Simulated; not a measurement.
**NbAl3 (I4/mmm, No. 139; the known D0₂₂, TiAl3-type structure): properties by level of theory**

```csv
level (code),lattice parameter a (Å),c axis length (Å)
PBE,3.852,8.634
PBEsol,3.823,8.568
PBE-D3(BJ),3.806,8.520
r²SCAN+rVV10,3.828,8.563
```

Caveats: the relaxation could not lower the start's symmetry, so the cell can be a saddle point above a distorted one (PBE, PBEsol, PBE-D3(BJ), r²SCAN+rVV10). The program's density-functional and Hartree–Fock values are scalar-relativistic unless marked +SOC, with PAW data made under PBE.

Computed values are for the static lattice.

The program is an electronic-structure code.
